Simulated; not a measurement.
# AlB2: isotropic strain +4.33 %

The reference is AlB2 (space group P6/mmm, No. 191; a = 3.007 Å, c = 3.291 Å; relaxed with 0.1 eV smearing).

The change: every lattice vector is stretched by 4.33 %; the atoms relax in the strained cell.

All numbers come from PBE (plane waves to 420 eV, PAW, scalar-relativistic without spin-orbit coupling). Γ-centred 22×22×18 mesh, Fermi–Dirac width 0.1 eV.

- Volume per atom: 9.76 Å³ (base 8.59 Å³)
- Space group: P6/mmm (No. 191) (base P6/mmm (No. 191))
- Energy relative to the base (free energy F): +76 meV/atom
- Pressure (mean of the normal stresses, compression positive): -18.9 GPa (base 0.0 GPa)
- Band gap: zero (base zero)

Cost of the whole job for the changed cell (relaxation, final SCF and bands): around 14 core-seconds (rough).

No phonon test of stability was made. The final runs are not spin-polarised. An odd electron count without spin: AlB2.

The program is a quantum-chemistry and plane-wave code.
